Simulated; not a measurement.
Output of an unnamed-code run (abridged):

```
Pseudopotentials: kind: paw
Pseudopotential: Ni, paw, valence charge 18
Crystal: 1 atoms, lattice volume = 10.580 Å³
Basis set: ecut = 420.4159175005146 eV, 181 PW (Γ), exchange–correlation on 36×36×36 points (8 copies of the dense FFT grid, shifted against one another)
Bands: 14, of which v1, the nominal top of the filled ones, is band 9 counted from 1 (8 counted from 0)
Symmetry: 48 space group operations
Space group: Fm-3m (ITA 225), of the structure as read, at distance tolerance 2.2e-5 Å
Magnetic group: BNS 225.116 (UNI 1618), of the structure as read, at distance tolerance 2.2e-5 Å
k-points: 286 of 9261
Initial density: superposition of atomic densities (chi_scale 0.1, normalization cell)
Starting moments: Σ|m| = 2 μB on 1 of 1 site
Initial wavefunctions: pseudopotential atomic-orbital guess
Eigensolver: davidson
Functional: x = pbe(κ = 0.804, μ = 0.2195149727645171), c = pbe(β = 0.06672455060314922)
SCF iter   1: F=—  HF=-5839.269160 eV  |F-HF|=—  |Δ(HF+E_count)|=         —  Δρ=1.91e-1 (↑1.91e-1 ↓8.88e-2)  dr2=7.84e-1  dr2_m=1.83e0  M=0.897 μB ∫|m|=0.959 μB  β_m=0.30  ethr=3.10e-3  ⟨swp⟩=3.4  Hψ=35178  notcnv=0
Mixer restart at iter 1: flushing history
all-band conjugate gradients solve this SCF's bands
preconditioner: auto → none
SCF iter   2: F=—  HF=-5839.050537 eV  |F-HF|=—  |Δ(HF+E_count)|=   2.19e-1  Δρ=1.41e-1 (↑8.82e-2 ↓1.41e-1)  dr2=1.68e-1  dr2_m=1.26e0  M=0.786 μB ∫|m|=0.849 μB  β_m=0.47  ethr=3.10e-3  ⟨swp⟩=2.8  Hψ=17466  notcnv=0  defer=101
SCF iter   3: F=—  HF=-5839.498439 eV  |F-HF|=—  |Δ(HF+E_count)|=   4.48e-1  Δρ=8.05e-2 (↑8.05e-2 ↓5.71e-2)  dr2=3.38e-2  dr2_m=4.55e-1  M=0.752 μB ∫|m|=0.825 μB  β_m=0.70  ethr=9.31e-4  ⟨swp⟩=3.0  Hψ=18149  notcnv=0  defer=101
SCF iter   4: F=—  HF=-5839.756137 eV  |F-HF|=—  |Δ(HF+E_count)|=   2.58e-1  Δρ=2.25e-2 (↑9.78e-3 ↓2.25e-2)  dr2=6.29e-2  dr2_m=4.19e-3  M=0.610 μB ∫|m|=0.697 μB  β_m=0.79  ethr=1.88e-4  ⟨swp⟩=2.0  Hψ=14172  notcnv=0  defer=122
SCF iter   5: F=—  HF=-5839.744875 eV  |F-HF|=—  |Δ(HF+E_count)|=   1.13e-2  Δρ=8.62e-4 (↑8.62e-4 ↓6.61e-4)  dr2=1.05e-4  dr2_m=8.02e-6  M=0.611 μB ∫|m|=0.697 μB  β_m=0.90  ethr=1.88e-4  ⟨swp⟩=2.2  Hψ=13202  notcnv=0  defer=130
SCF iter   6: F=—  HF=-5839.744925 eV  |F-HF|=—  |Δ(HF+E_count)|=   4.99e-5  Δρ=4.59e-4 (↑4.59e-4 ↓4.05e-4)  dr2=4.13e-5  dr2_m=6.26e-7  M=0.612 μB ∫|m|=0.696 μB  β_m=0.95  ethr=5.84e-7  ⟨swp⟩=2.0  Hψ=12163  notcnv=0  defer=126
SCF iter   7: F=—  HF=-5839.744923 eV  |F-HF|=—  |Δ(HF+E_count)|=   2.29e-6  Δρ=1.81e-5 (↑1.81e-5 ↓1.73e-5)  dr2=7.57e-8  dr2_m=4.32e-9  M=0.611 μB ∫|m|=0.695 μB  β_m=0.97  ethr=2.29e-7  ⟨swp⟩=2.3  Hψ=10919  notcnv=0  defer=123
SCF iter   8: F=—  HF=-5839.744923 eV  |F-HF|=—  |Δ(HF+E_count)|=   5.12e-9  Δρ=1.12e-5 (↑1.24e-6 ↓1.12e-5)  dr2=8.31e-9  dr2_m=2.68e-9  M=0.611 μB ∫|m|=0.695 μB  β_m=0.99  ethr=4.21e-10  ⟨swp⟩=2.2  Hψ=12831  notcnv=0  defer=123
SCF iter   9: F=-5839.744923 eV  HF=-5839.744923 eV  |F-HF|=1.09e-11  |Δ(HF+E_count)|=  1.66e-10  Δρ=3.44e-7 (↑3.11e-7 ↓3.44e-7)  dr2=3.61e-12  dr2_m=8.53e-12  M=0.611 μB ∫|m|=0.695 μB  ethr=4.61e-11  ⟨swp⟩=2.7  Hψ=25813  notcnv=0
SCF 1 converged in 9 iterations: F = -5839.744923 eV  dr2 = 3.61e-12
SCF converged after 9 iterations
Magnetization: 0.6114 μB (9.3057 up, 8.6943 down)
Absolute magnetization: 0.6965 μB (∫|ρ↑−ρ↓|, with the PAW one-centre terms)
Spin contamination: 0.0063 ħ² per cell (⟨S²⟩ above its minimum at these occupations)
Per-site moments (μB) at R_I (Å): [(0.6477646355479478, 1.0164751903438176)]
Free energy (F): -5839.744923 eV
Harris-Foulkes:  -5839.744923 eV  (|F-HF|=1.09e-11)
Internal energy: -5839.693280 eV  (E = F + TS)
E sigma→0 (E₀):  -5839.719102 eV
Entropy (-TS):   -0.051642 eV (-51.642 meV/atom)
Fermi energy:    18.581065 eV
--- Per-component energies (eV) ---
  E_band       = -278.002909
  E_kinetic    = 339.864222
  E_local      = -2690.820016  (includes V_loc(G=0)·N_el)
  E_nonlocal   = -117.637327
  E_hartree    = 1467.255634
  E_xc         = -113.141211
  E_vxc        = -146.001738  (∫ρ·V_xc dr)
  E_paw        = -1656.156459  (= ΣΔE_a)
  E_vpaw       = -597.920442  (= ΣTr[D̂ρ^β])
  E_aug_tail   = 0.001049  (compensation charges beyond the density's cutoff)
  E_ewald      = -3069.059172
  E_smearing   = -0.051642  (= −TS)
  E_closure    = -0.000000  (closes the sum)
  Σ components = -5839.744923   (vs F -5839.744923, Δ=0.00e0)
--- Forces (eV/Å), atoms counted from 1 ---
  atom   1  Ni    -0.00000000     0.00000000     0.00000000
  max |Σ_I F_I| component: 2.14e-31 eV/Å
--- Stress (GPa, compression-positive) ---
        6.515470       0.000000       0.000000
        0.000000       6.515470       0.000000
        0.000000       0.000000       6.515470
  P = ⅓ Tr σ = 6.5155 GPa (65.155 kbar)
  The stress holds the Pulay correction. Without it, at fixed plane waves, as pw.x and ABINIT print it: P = 6.3938 GPa
--- Band table (eV; the first three rows and the last of 572) ---
  k-point 0 ↑: bands = ["-85.1135", "-45.3603", "-45.3603", "-45.3603", "9.2693", "16.0759", "16.0759", "16.0759", "17.2995", "17.2995", "42.3161", "46.4498", "46.4498", "46.4498"]
  k-point 1 ↑: bands = ["-85.1127", "-45.3658", "-45.3611", "-45.3611", "9.3602", "16.0514", "16.0971", "16.0971", "17.2902", "17.2902", "42.0671", "45.1236", "46.2036", "46.2036"]
  k-point 2 ↑: bands = ["-85.1102", "-45.3816", "-45.3634", "-45.3634", "9.6300", "15.9829", "16.1550", "16.1550", "17.2681", "17.2681", "40.8525", "43.7919", "45.6981", "45.6981"]
  k-point 285 ↓: bands = ["-84.2453", "-44.7347", "-44.7225", "-44.6571", "15.0286", "15.8688", "16.0773", "17.7991", "18.9756", "25.8839", "26.9929", "29.1074", "30.2073", "48.4662"]
```

The structure:

```
CELL_PARAMETERS angstrom
      0.00000     1.74244     1.74244
      1.74244     0.00000     1.74244
      1.74244     1.74244     0.00000
ATOMIC_POSITIONS crystal
  Ni 0.00000 0.00000 0.00000
```
Moments meant for the start (each program seeds them in its own way; μB, in the order of the atoms Ni): 2.0.

Question: Reconstruct the input of this run.

Answer: Other spellings and defaults could give the same log, and not every line can be read from it. The input that was run (DFT, PBE, plane waves, PAW files):

Unnamed-code input:
```yaml
crystal:
  lattice:
    - [0.000000, 1.742440, 1.742440]
    - [1.742440, 0.000000, 1.742440]
    - [1.742440, 1.742440, 0.000000]
  atoms:
    - { symbol: Ni, position_ang: [0.000000, 0.000000, 0.000000], spin: 2.0 }
basis:
  ecutwfc: 30.9 Ry
kpoints:
  mp_grid:
    grid: [21, 21, 21]
hamiltonian:
  xc: pbe
  pseudopotentials:
    paw: { folder: ./paw }
    kind: paw
magnetization:
  spin_polarized: true
scf:
  occupations:
    method: fermi_dirac
    width: 0.0073 Ry
output:
  forces: true
  eigenvalues: true
  stress: true
```

The starting cell comes from a database of computed structures (which also holds hypothetical and non-ambient phases and stackings), without a prior relaxation at this level. Its lattice was rescaled by a random factor within 2.5 % of one. With one magnetic atom in the cell only a parallel order is possible. With a pressure of about 7 GPa the cell is away from its equilibrium volume at this level. The unnamed code's pressure includes its estimate of the finite-basis (Pulay) stress.

The unnamed code is an electronic-structure program.
